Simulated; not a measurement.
A 33-atom cell of Ag interstitial started as a split pair with Ag in fcc Ag, charge 0, off equilibrium (a step of a relaxation). Calculation: PBE, PAW (plane waves to 420 eV). 6×6×6 shifted k-points, no spin polarisation. The relaxation began from host sites. No random moves were made, so the site's symmetry is held. Other starts of this defect can end lower.

```
33
Lattice="8.297 0.000 0.000 0.000 8.297 0.000 0.000 0.000 8.297" Properties=species:S:1:pos:R:3 pbc="T T T"
Ag     0.000     2.006     2.006
Ag     2.203     0.000     2.331
Ag     2.203     2.331     0.000
Ag     0.000     0.000     4.148
Ag     0.000     2.006     6.291
Ag     2.203     0.000     5.966
Ag     2.048     2.151     4.148
Ag     0.000     4.148     0.000
Ag     0.000     6.291     2.006
Ag     2.048     4.148     2.151
Ag     2.203     5.966     0.000
Ag     0.000     4.148     4.148
Ag     0.000     6.291     6.291
Ag     2.048     4.148     6.146
Ag     2.048     6.146     4.148
Ag     4.148     0.000     0.000
Ag     4.148     2.102     2.102
Ag     6.094     0.000     2.331
Ag     6.094     2.331     0.000
Ag     4.148     0.000     4.148
Ag     4.148     2.102     6.194
Ag     6.094     0.000     5.966
Ag     6.249     2.151     4.148
Ag     4.148     4.148     0.000
Ag     4.148     6.194     2.102
Ag     6.249     4.148     2.151
Ag     6.094     5.966     0.000
Ag     4.148     4.148     4.148
Ag     4.148     6.194     6.194
Ag     6.249     4.148     6.146
Ag     6.249     6.146     4.148
Ag    -1.207     0.000     0.000
Ag     1.207     0.000     0.000
```

Question: Which atoms (counted from 1) feel the largest forces, and how much energy is released by the end of this relaxation?

Answer: 
```json
[
 {"atom": "Ag2", "Fx": "0.01", "Fy": "0.00", "Fz": "0.37", "size (eV/Å)": "0.37"},
 {"atom": "Ag3", "Fx": "0.01", "Fy": "0.37", "Fz": "0.00", "size (eV/Å)": "0.37"},
 {"atom": "Ag6", "Fx": "0.01", "Fy": "0.00", "Fz": "-0.37", "size (eV/Å)": "0.37"},
 {"atom": "Ag11", "Fx": "0.01", "Fy": "-0.37", "Fz": "0.00", "size (eV/Å)": "0.37"},
 {"atom": "Ag27", "Fx": "-0.01", "Fy": "-0.37", "Fz": "0.00", "size (eV/Å)": "0.37"},
 {"atom": "Ag22", "Fx": "-0.01", "Fy": "0.00", "Fz": "-0.37", "size (eV/Å)": "0.37"},
 {"atom": "Ag19", "Fx": "-0.01", "Fy": "0.37", "Fz": "0.00", "size (eV/Å)": "0.37"},
 {"atom": "Ag18", "Fx": "-0.01", "Fy": "0.00", "Fz": "0.37", "size (eV/Å)": "0.37"}
]
```
Relaxation lowers the energy by 0.082 eV.
